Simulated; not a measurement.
## CaF2: response to strain

Consider CaF2 in the fluorite structure (space group Fm-3m, No. 225).

```yaml
crystal:
  lattice:
    - [0.00000, 2.75548, 2.75548]
    - [2.75548, 0.00000, 2.75548]
    - [2.75548, 2.75548, 0.00000]
  atoms:
    - { symbol: Ca, position: [0.00000, 0.00000, 0.00000] }
    - { symbol: F, position: [0.75000, 0.75000, 0.75000] }
    - { symbol: F, position: [0.25000, 0.25000, 0.25000] }
```

Cartesian axes are those of the cell as printed.

Strains are applied to the cell and any free atomic positions relax; under biaxial strain the out-of-plane vector relaxes too.

Method: PBE/PAW, no spin-orbit coupling.

| change | band gap | volume per atom | smallest direct gap |
|---|---|---|---|
| base | 7.14 eV | 13.95 Å³ | 7.39 eV |
| biaxial strain +2.43 %, plane normal [001], relaxed out of plane | 6.78 eV | 14.47 Å³ | 7.00 eV |
| uniaxial strain ε_xx = −4.61 % | 7.18 eV | 13.30 Å³ | 7.40 eV |
| uniaxial strain ε_xx = −2.60 % | 7.18 eV | 13.58 Å³ | 7.41 eV |

Stability against distortions was not tested. The base started in Pca2_1 and relaxed to Fm-3m at this level.
